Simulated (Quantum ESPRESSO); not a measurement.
# Short convergence ladders for Ir (Fm-3m, 1 atom in the cell)

```yaml
crystal:
  lattice:
    - [0.00000, 1.91040, 1.91040]
    - [1.91040, 0.00000, 1.91040]
    - [1.91040, 1.91040, 0.00000]
  atoms:
    - { symbol: Ir, position: [0.00000, 0.00000, 0.00000] }
```

Base method: PBE, SSSP 1.1.2 precision (PBE) pseudopotentials (plane waves; Quantum ESPRESSO).

Base settings: ecutwfc = 50 Ry; ecutrho = 400 Ry; occupations = smearing; smearing = gauss; degauss = 0.0073499 Ry; potentials = {Ir: Ir_pbe_v1.2.uspp.F.UPF}; K_POINTS = automatic 11 11 11 0 0 0; conv_thr = 1e-10 Ry; mixing_beta = 0.4.

The count of work is k-points × plane waves × bands × iterations; it is no time. Core times come from one kind of shared machine, to one figure; runs under 30 s give none.

**The cutoff for other potential files**

Level: DFT, PBE, plane waves, GBRV 1.5 ultrasoft (PBE) pseudopotentials.

In this ladder: pseudopotentials = {Ir: ir_pbe_v1.2.uspp.F.UPF}. Moved along: ecutrho.

The second cell is the first with its lattice scaled by 0.98.

The mesh stays at the base's, so the ladder's end is converged at best in this setting alone.

Only quantities that move along the ladder and can be compared are tabulated.

| ecutwfc | free energy less the last step's (meV/atom) | energy of the compressed cell less the first (meV/atom) | pressure (GPa) | count of work / last |
|---|---|---|---|---|
| 18 Ry | 4227.77 | 340.36 | -255.76 | 0.10 |
| 22 Ry | 545.96 | 152.96 | -31.62 | 0.13 |
| 28 Ry | 130.06 | 152.64 | 15.16 | 0.22 |
| 34 Ry | 89.67 | 151.38 | 12.89 | 0.29 |
| 40 Ry | 43.99 | 151.33 | 14.36 | 0.36 |
| 48 Ry | 34.08 | 151.57 | 15.34 | 0.46 |
| 60 Ry | 11.99 | 151.73 | 14.74 | 0.65 |
| 80 Ry | 0.00 | 151.65 | 15.26 | 1.0 |

Coarsest ecutwfc that holds the free energy within 5 meV/atom: not settled: the last two steps still differ by 12 meV/atom, over half the tolerance, so the ladder does not show it.

Coarsest ecutwfc that holds the energy of the compressed cell less the first within 2 meV/atom of the last step, with all finer ones: 22 Ry, at 0.13 of the last step's count of work; the step before is off by 190 meV/atom.

Coarsest ecutwfc that holds the pressure within 1 GPa: not settled: the last two steps still differ by 0.52 GPa, over half the tolerance, so the ladder does not show it.

At the lowest cutoff the pressure lies 271 GPa under the last step's, the usual sign of Pulay stress in an incomplete plane-wave basis.

**The cutoff for other potential files**

Level: DFT, PBE, plane waves, PSlibrary ultrasoft (PBE, semicore) pseudopotentials.

In this ladder: pseudopotentials = {Ir: Ir.pbe-spfn-rrkjus_psl.1.0.0.UPF}. Moved along: ecutrho.

The second cell is the first with its lattice scaled by 0.98.

The mesh stays at the base's, so the ladder's end is converged at best in this setting alone.

Only quantities that move along the ladder and can be compared are tabulated.

```csv
ecutwfc,free energy less the last step's (meV/atom),energy of the compressed cell less the first (meV/atom),pressure (GPa),count of work / last,core time / last (rough)
34 Ry,9798.91,188.92,-355.87,0.056,–
41 Ry,2876.51,166.44,-182.97,0.073,–
52 Ry,274.56,161.36,10.11,0.15,0.1
64 Ry,154.97,156.08,10.80,0.16,0.1
75 Ry,58.75,152.45,12.51,0.32,0.3
90 Ry,18.61,152.21,15.12,0.30,0.3
112 Ry,7.28,152.29,15.41,0.81,0.4
150 Ry,0.00,152.21,15.57,1.0,1
```

Coarsest ecutwfc that holds the pressure within 0.5 GPa of the last step, with all finer ones: 90 Ry, at 0.30 of the last step's count of work and about 0.3 of the last step's time; the step before is off by 3.1 GPa.

Coarsest ecutwfc that holds the free energy within 5 meV/atom: not settled: the last two steps still differ by 7.3 meV/atom, over half the tolerance, so the ladder does not show it.

Coarsest ecutwfc that holds the energy of the compressed cell less the first within 1 meV/atom of the last step, with all finer ones: 75 Ry, at 0.32 of the last step's count of work and about 0.3 of the last step's time; the step before is off by 3.9 meV/atom.

At the lowest cutoff the pressure lies 371 GPa under the last step's, the usual sign of Pulay stress in an incomplete plane-wave basis.

**The relaxed cell against the cutoff**

In this ladder: calculation = vc-relax; tprnfor = default; tstress = default. Moved along: ecutrho.

The mesh stays at the base's, so the ladder's end is converged at best in this setting alone.

Only quantities that move along the ladder and can be compared are tabulated.

```csv
ecutwfc,relaxed volume (Å³/atom),relaxation steps,core time / last (rough)
25 Ry,14.146,2,–
30 Ry,14.495,4,–
35 Ry,14.414,4,–
42 Ry,14.486,4,0.2
50 Ry,14.510,4,0.3
60 Ry,14.485,4,0.3
75 Ry,14.519,4,0.5
100 Ry,14.516,4,1
```

Coarsest ecutwfc that holds the relaxed volume within 0.015 Å³/atom of the last step, with all finer ones: 75 Ry; the step before is off by 0.031 Å³/atom.

At the lowest cutoff the cell relaxes to a volume 2.5 % smaller than at the highest.

On the base run: the starting cell has typed, rounded lattice constants, without a prior relaxation at this level. Its lattice was rescaled by up to half a per cent. Spin polarisation is off.
